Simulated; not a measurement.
The starting structures come from a database of crystals and need not be the phases stable at ambient conditions.

Evanescent states of CaWO$_{4}$ (I4_1/a, not sure to be the ambient phase, 12 atoms a cell, 13.1 Å³ an atom, -2 GPa at this level) along the normal of (110)

Level of theory: r2SCAN (plane waves, PAW).

The gap is the functional's own, uncorrected, and κ follows it; spin-orbit coupling is left out. Mid-gap values are interpolated between the computed energies.

Energies count from the valence-band top; κ is the least over a 6×6 mesh across the current.

| E (eV) | κ (1/Å) | where |
|---|---|---|
| 0.10 | 0.168 | Γ |
| 0.32 | 0.279 | Γ |
| 0.53 | 0.345 | Γ |
| 0.73 | 0.392 | Γ |
| 0.94 | 0.428 | Γ |
| 1.16 | ___ | Γ |
| 1.36 | ___ | Γ |
| 1.57 | ___ | Γ |
| 1.78 | ___ | Γ |
| 2.00 | ___ | Γ |
| 2.21 | ___ | Γ |
| 2.42 | ___ | Γ |
| 2.62 | ___ | off Γ |
| 2.83 | ___ | off Γ |
| 3.04 | ___ | off Γ |
| 3.25 | ___ | off Γ |
| 3.46 | 0.471 | off Γ |
| 3.67 | 0.448 | off Γ |
| 3.88 | 0.418 | off Γ |
| 4.09 | 0.378 | off Γ |
| 4.30 | 0.308 | Γ |

**Question.** Fill in the missing entries.

**Answer.** 
- 1.16, κ (1/Å): 0.455
- 1.36, κ (1/Å): 0.476
- 1.57, κ (1/Å): 0.493
- 1.78, κ (1/Å): 0.505
- 2.00, κ (1/Å): 0.514
- 2.21, κ (1/Å): 0.521
- 2.42, κ (1/Å): 0.524
- 2.62, κ (1/Å): 0.524
- 2.83, κ (1/Å): 0.516
- 3.04, κ (1/Å): 0.505
- 3.25, κ (1/Å): 0.490
